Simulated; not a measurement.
The parent structure is TaN in the rock salt structure (space group Fm-3m, No. 225; relaxed with 0.1 eV smearing).

```xyz
2
Lattice="0.0000 2.2082 2.2082 2.2082 0.0000 2.2082 2.2082 2.2082 0.0000" Properties=species:S:1:pos:R:3 pbc="T T T"
N      0.0000     0.0000     0.0000
Ta     2.2082     2.2082     2.2082
```

Cartesian axes are those of the cell as printed.

Computed with PBE, no SOC, earlier PAW set.

Now apply this change: tensile biaxial strain of 0.89 % in the plane normal to [110], as in epitaxy on a mismatched substrate; the out-of-plane cell vector and the atoms relax.

Task: What happens to the ratio −ε⊥/ε∥?

Result: The ratio −ε⊥/ε∥ amounts to 0.98.

Task: Estimate the effect on the in-plane stress.

Result: The mean in-plane stress (compression positive) is -4.2 GPa.

A biaxial case was relaxed in a doubled cell and then solved in the primitive one. Stability against distortions was not tested. The final runs are not spin-polarised. This is not the structure that TaN has at room temperature and ambient pressure.
